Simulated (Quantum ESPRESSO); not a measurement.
## Quick settings and what they miss: a (001) slab of AlN (cut from a parent of space group no. 216; 8 atoms in the cell)

Self-consistent single point.

```
CELL_PARAMETERS angstrom
      3.04539     0.00000     0.00000
      0.00000     3.04539     0.00000
      0.00000     0.00000    21.64400
ATOMIC_POSITIONS crystal
  Al 0.00000 0.00000 0.47477
  Al 0.50000 0.50000 0.37387
  Al 0.00000 0.00000 0.67658
  Al 0.50000 0.50000 0.57568
  N  0.00000 0.50000 0.32342
  N  0.50000 0.00000 0.42432
  N  0.00000 0.50000 0.52523
  N  0.50000 0.00000 0.62613
```

Method of the run: PBEsol, GBRV 1.5 ultrasoft (PBESOL) pseudopotentials (plane waves; Quantum ESPRESSO 7.5).

Base settings: ecutwfc = 40 Ry; ecutrho = 200 Ry; occupations = smearing; smearing = cold; degauss = 0.0099958 Ry; potentials = {Al: al_pbesol_v1.uspp.F.UPF, N: n_pbesol_v1.2.uspp.F.UPF}; K_POINTS = automatic 8 8 1 0 0 0; conv_thr = 1e-10 Ry; mixing_beta = 0.5.

Tight run (finer mesh or higher cutoff; not a proven limit): ecutwfc: 40 Ry → 56 Ry; ecutrho: 200 Ry → 280 Ry; conv_thr: 1e-10 Ry → 7.3e-11 Ry; K_POINTS: automatic 8 8 1 0 0 0 → automatic 11 11 1 0 0 0. It gave Fermi level (on the code's own zero) -0.56 eV; pressure averaged over the cell with its vacuum 1.76 GPa; largest force (vector length) 1.756 eV/Å.

Quick runs, as changes from the base:
- A: the base itself
- B: K_POINTS: automatic 8 8 1 0 0 0 → automatic 4 4 1 0 0 0
- C: ecutwfc: 40 Ry → 24 Ry; ecutrho: 200 Ry → 120 Ry; smearing: cold → mp; degauss: 0.0099958 Ry → 0.019992 Ry; K_POINTS: automatic 8 8 1 0 0 0 → automatic 6 6 1 0 0 0
- D: ecutwfc: 40 Ry → 20 Ry; ecutrho: 200 Ry → 100 Ry; smearing: cold → fd; degauss: 0.0099958 Ry → 0.036749 Ry; pseudopotentials: {Al: al_pbesol_v1.uspp.F.UPF, N: n_pbesol_v1.2.uspp.F.UPF} → {Al: al_lda_v1.uspp.F.UPF, N: n_lda_v1.2.uspp.F.UPF} [LDA (PZ)]
- E: ecutwfc: 40 Ry → 24 Ry; ecutrho: 200 Ry → 120 Ry; K_POINTS: automatic 8 8 1 0 0 0 → automatic 3 3 1 0 0 0
- F: ecutwfc: 40 Ry → 24 Ry; ecutrho: 200 Ry → 120 Ry; smearing: cold → mp; degauss: 0.0099958 Ry → 0.036749 Ry; K_POINTS: automatic 8 8 1 0 0 0 → automatic 1 1 1 0 0 0

Energies are extrapolated to zero smearing width, which holds to low order in the width alone (under cold and Methfessel-Paxton smearing the free energy itself is taken).

Dashes: energy of D, another energy zero.

† marks runs with another functional, U, potentials or spin treatment: their distance from the tight run is not a convergence error alone.

The count of work is k-points × plane waves × bands × iterations; it is no time. 

The starting cell comes from a database of computed structures (which also holds hypothetical and non-ambient phases and stackings), without a prior relaxation at this level. The slab is cut from that crystal, and its faces are unrelaxed. Its lattice was rescaled in the plane by a random factor within 2.5 % of one. Spin polarisation is off, though cut faces can carry moments; the slab shows no gap. The two faces of this cut differ, and no dipole correction was used. In the base run, forces exceed 1 eV/Å.

```tsv
run	energy less tight (meV/atom)	largest miss in a force vector (eV/Å)	count of work / tight
A	3.1	0.044	0.40
B	6.3	0.185	0.14
C	303.3	0.199	0.12
D†	–	0.378	0.12
E	344.3	0.211	0.031
F	1841.0	1.926	0.0078
```

Among the runs at the tight run's level, the energy misses run from 3.1 to 1841.0 meV/atom.
